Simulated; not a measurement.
(SiC)9/(GaN)1 wurtzite (11-20) superlattice on GaN (SiC held in this type, which need not be the stable form), space group Pmc2_1.

```xyz
40
Lattice="5.5739 0.0000 0.0000 0.0000 5.2437 0.0000 0.0000 0.0000 15.3473" Properties=species:S:1:pos:R:3 pbc="T T T"
Si    -0.0259     0.0225    -0.0168
C     -0.0595     1.9378     0.0391
Si     3.7419     2.6444    -0.0168
C      3.7754     4.5596     0.0391
Si     2.7975    -0.0119     1.5075
C      2.7546     1.9532     1.4719
Si     0.9184     2.6099     1.5075
C      0.9614     4.5750     1.4719
Si     0.0012    -0.0056     3.0244
C     -0.0185     1.9601     3.0442
Si     3.7147     2.6163     3.0244
C      3.7345     4.5820     3.0442
Si     2.7889    -0.0075     4.5672
C      2.7673     1.9582     4.5594
Si     0.9270     2.6144     4.5672
C      0.9486     4.5800     4.5594
Si    -0.0008    -0.0052     6.0960
C     -0.0178     1.9596     6.0960
Si     3.7167     2.6166     6.0960
C      3.7338     4.5815     6.0960
Si     2.7889    -0.0075     7.6248
C      2.7673     1.9582     7.6326
Si     0.9270     2.6144     7.6248
C      0.9486     4.5800     7.6326
Si     0.0012    -0.0056     9.1676
C     -0.0185     1.9601     9.1478
Si     3.7147     2.6163     9.1676
C      3.7345     4.5820     9.1478
Si     2.7975    -0.0119    10.6845
C      2.7546     1.9532    10.7201
Si     0.9184     2.6099    10.6845
C      0.9614     4.5750    10.7201
Si    -0.0259     0.0225    12.2088
C     -0.0595     1.9378    12.1529
Si     3.7419     2.6444    12.2088
C      3.7754     4.5596    12.1529
Ga     2.8205     0.0275    13.7696
N      2.9136     2.1211    13.7696
Ga     0.8954     2.6494    13.7696
N      0.8024     4.7430    13.7696
```

Computed with PBE (plane waves to 420 eV, PAW). No spin–orbit coupling; PBE gaps are too small against experiment. Its k-point mesh 4×5×2, Fermi–Dirac width 0.01 eV.

**Question.** List the levels next to the gap at Γ of this cell's own (folded) zone, from the top of the valence band (the table ends after a fixed count of bands, which can cut a degenerate set).

**Answer.** 
```csv
band,E − E_v (eV)
v4,-0.448
v3,-0.329
v2,-0.307
v1,0.000
c1,2.473
c2,2.495
c3,3.028
c4,3.153
```
